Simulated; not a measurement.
```
CELL_PARAMETERS angstrom
      3.93647     0.00000     0.00000
      0.00000     3.93647     0.00000
      0.00000     0.00000    23.76065
ATOMIC_POSITIONS crystal
  Sr 0.00000 0.00000 0.99961
  O  0.50000 0.50000 0.99959
  Ti 0.50000 0.50000 0.08248
  O  0.50000 0.00000 0.08249
  O  0.00000 0.50000 0.08249
  Sr 0.00000 0.00000 0.16527
  O  0.50000 0.50000 0.16528
  Ti 0.50000 0.50000 0.24812
  O  0.50000 0.00000 0.24812
  O  0.00000 0.50000 0.24812
  Sr 0.00000 0.00000 0.33095
  O  0.50000 0.50000 0.33095
  Ti 0.50000 0.50000 0.41379
  O  0.50000 0.00000 0.41379
  O  0.00000 0.50000 0.41379
  Sr 0.00000 0.00000 0.49664
  O  0.50000 0.50000 0.49663
  Ti 0.50000 0.50000 0.57943
  O  0.50000 0.00000 0.57942
  O  0.00000 0.50000 0.57942
  Sr 0.00000 0.00000 0.66230
  O  0.50000 0.50000 0.66232
  Ti 0.50000 0.50000 0.74488
  O  0.50000 0.00000 0.74394
  O  0.00000 0.50000 0.74394
  Ba 0.00000 0.00000 0.83095
  O  0.50000 0.50000 0.83095
  Ti 0.50000 0.50000 0.91703
  O  0.50000 0.00000 0.91797
  O  0.00000 0.50000 0.91797
```

Method: PBE (plane waves to 420 eV, PAW). No spin–orbit coupling; the runs are not spin-polarised; PBE gaps are too small against experiment. Its k-point mesh 6×6×1, Fermi–Dirac width 0.01 eV.

This cell holds two materials in layers. Name them, and give its gap.

A (001) superlattice of 5 unit cells of SrTiO3 and 1 of BaTiO3 (both in the cubic perovskite type), in-plane lattice that of SrTiO3; the cell holds Sr5O18Ti6Ba1 (BaTiO3 held in this type, which need not be the stable form; untilted and non-polar, as the cell's symmetry holds it, where a distortion can lie lower).
The strain of bulk BaTiO3 held on this lattice, in plane and along the normal is -2.06 %, then +1.61 % and the PBE gap of the superlattice over the mesh and listed points off it is 1.82 eV.
